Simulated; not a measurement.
A junction of AlP and ZnS (wurtzite type) with the (10-10) plane, the lattice of AlP, plain interfaces has a valence offset of -0.80 eV and a conduction offset of -0.33 eV (ZnS less AlP; cell of 4/4 layers).

Plane-wave PAW runs of the program at 420 eV without spin–orbit coupling: superlattices relaxed at PBE give the line-up of the potential, and HSE06 the edges of the strained bulks, on coarser meshes and at the points of PBE's edges. Conduction edges are the lowest valleys, and lattices are PBE's, which mostly lie over measured ones. Materials are held in the type named, stable or not, and perovskites are cubic and untilted by symmetry.

The pair is picked from cases where an offset moves by 0.05 eV or more; larger jumps than 0.2 eV per 1 % of strain, or 0.6 eV, are left out as doubtful line-ups.

Problem. How do they change on going to the lattice of ZnS, all else kept?

Solution. The valence offset moves by -0.09 eV to -0.89 eV, and the conduction offset moves by +0.21 eV to -0.12 eV.
